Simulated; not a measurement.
## Short convergence ladders for CaPb (P4/mmm, 2 atoms in the cell)

```xyz
2
Lattice="3.5845 0.0000 0.0000 0.0000 3.5845 0.0000 0.0000 0.0000 4.6506" Properties=species:S:1:pos:R:3 pbc="T T T"
Ca     0.0000     0.0000     0.0000
Pb     1.7922     1.7922     2.3253
```

Base method: LDA (PW92), default PAW files made with PBE (plane waves).

Base settings: basis.ecutwfc = 30.9 Ry; kpoints.mp_grid.grid = 9 9 7; hamiltonian.xc = lda; hamiltonian.pseudopotentials = {kind: paw} (the program's default PAW files); scf.occupations.method = gaussian; scf.occupations.width = 0.0073 Ry.

Core times come from one kind of shared machine, to one figure; runs under 30 s give none.

**Zone-centre phonons against the cutoff**

In this ladder: phonons.method = dfpt.

The mesh stays at the base's, so the ladder's end is converged at best in this setting alone.

Frequencies are those of the unrelaxed cell, without the LO-TO term of polar crystals.

Only quantities that move along the ladder and can be compared are tabulated.

```csv
basis.ecutwfc,highest zone-centre frequency (cm⁻¹),core time / last (rough)
15.4 Ry,136.4,–
18.4 Ry,132.1,–
21.7 Ry,144.9,–
26.1 Ry,142.0,0.4
30.9 Ry,142.1,0.5
37.1 Ry,142.1,0.7
46.3 Ry,142.1,1
```

Coarsest basis.ecutwfc that holds the highest zone-centre frequency within 2 cm⁻¹ of the last step, with all finer ones: 26.1 Ry, at about 0.4 of the last step's time; the step before is off by 2.8 cm⁻¹.

**The force threshold of a relaxation**

On CaPb (P4mm, 2 atoms in the cell): one atom moved by 0.15 angstrom.

In this ladder: relax = atoms.

The mesh stays at the base's, so the ladder's end is converged at best in this setting alone.

Only quantities that move along the ladder and can be compared are tabulated.

| relax.f_tol | free energy less the last step's (meV/atom) | largest force left (eV/Å) | relaxation steps |
|---|---|---|---|
| 0.2 eV/Å | 0.09 | 0.0299 | 2 |
| 0.1 eV/Å | 0.09 | 0.0299 | 2 |
| 0.05 eV/Å | 0.09 | 0.0300 | 3 |
| 0.03 eV/Å | 0.00 | 0.0007 | 3 |
| 0.02 eV/Å | 0.00 | 0.0006 | 3 |
| 0.01 eV/Å | 0.00 | 0.0006 | 3 |
| 0.005 eV/Å | 0.00 | 0.0006 | 4 |
| 0.002 eV/Å | 0.00 | 0.0006 | 4 |
| 0.001 eV/Å | 0.00 | 0.0006 | 4 |

Coarsest relax.f_tol that holds the free energy within 0.05 meV/atom of the last step, with all finer ones: 0.03 eV/Å; the step before is off by 0.09 meV/atom.

Coarsest relax.f_tol that holds the largest force left within 0.005 eV/Å of the last step, with all finer ones: 0.03 eV/Å; the step before is off by 0.029 eV/Å.

On the base run: the starting cell comes from a database of computed structures (which also holds hypothetical and non-ambient phases and stackings), without a prior relaxation at this level. Its lattice was rescaled by up to half a per cent. In the base run, with a pressure of about -3 GPa the cell is away from its equilibrium volume at this level.

Keys are those of the program.
